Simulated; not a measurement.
Consider PdCl₂ in the fluorite structure (space group Fm-3m, No. 225; a = 6.166 Å; ferromagnetic; a hypothetical phase, not in the database extracts checked; relaxed with 0.1 eV smearing).

The values are results of PBEsol/PAW, spin-orbit coupling left out, not measurements.

Before the change:

```
Property                    Result
-------------------  -------------
Magnetic state       ferromagnetic
Pressure                   0.0 GPa
Largest site moment        0.95 μB
```

Perturbation: an isotropic linear strain of +3.25 %, atoms relaxed at fixed cell.

**Question.** What happens to the magnetic state, pressure, energy relative to the base and largest site moment?

**Answer.** The magnetic state is still ferromagnetic; the pressure goes from zero to -5.3 GPa; the energy grows by 36 meV/atom; the largest site moment increases by 0.08 μB, from 0.95 μB to 1.03 μB. Both moments are for 0.1 eV Fermi-Dirac smearing, which lowers them: with 0.05 eV and a 13×13×13 mesh the unstrained crystal already has 1.06 μB, so the rise in moment may be largely an effect of the smearing.

The magnetic state is the one reached from the starting moments; the real material's order can differ, and small cells can't hold many antiferromagnetic ones. No phonon test of stability was made. No Hubbard U is applied, and correlation can decide whether such a compound is a metal.
